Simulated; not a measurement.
zinc blende ZnSe, (001) cell, on its own PBE lattice.

```yaml
crystal:
  lattice:
    - [4.05397, 0.00000, 0.00000]
    - [0.00000, 4.05397, 0.00000]
    - [0.00000, 0.00000, 5.73216]
  atoms:
    - { symbol: Zn, position: [0.00000, 0.00000, 0.00000] }
    - { symbol: Se, position: [0.50000, 0.00000, 0.25000] }
    - { symbol: Zn, position: [0.50000, 0.50000, 0.50000] }
    - { symbol: Se, position: [0.00000, 0.50000, 0.75000] }
```

Levels used, each named beside its values: PBE (plane waves to 420 eV, PAW); r2SCAN (plane waves to 500 eV, PAW); PBE with spin-orbit coupling (plane waves to 420 eV, PAW); HSE06 (plane waves to 420 eV, PAW); HSE06 with spin-orbit coupling (plane waves to 420 eV, PAW). Geometries and values that name no level are of the first. Values not marked SOC have no spin–orbit coupling; PBE gaps are too small against experiment. Its k-point mesh 8×8×6, Fermi–Dirac width 0.01 eV. HSE06 ran on meshes of its own (5×5×4, 4×4×3); its edges and gaps are taken over the mesh and over extra points off it, mostly where PBE has its edges.

All levels ran on one geometry.

```tsv
level	mesh	gap (eV)	valence edge over the mean potential (eV)	conduction edge (eV)
PBE	8×8×6	1.15	1.37	2.52
r2SCAN	8×8×6	1.72	1.06	2.77
HSE06	5×5×4	…	…	…
PBE+SOC	8×8×6	1.03	1.49	2.52
HSE06+SOC	4×4×3	…	…	…
```

Complete the blanks.


- HSE06, gap (eV): 2.25
- HSE06, valence edge over the mean potential (eV): 0.74
- HSE06, conduction edge (eV): 2.99
- HSE06+SOC, gap (eV): 2.12
- HSE06+SOC, valence edge over the mean potential (eV): 0.88
- HSE06+SOC, conduction edge (eV): 3.00

How far does the split-off band lie under the valence top at Γ?

0.38 eV (PBE+SOC), 0.43 eV (HSE06+SOC).
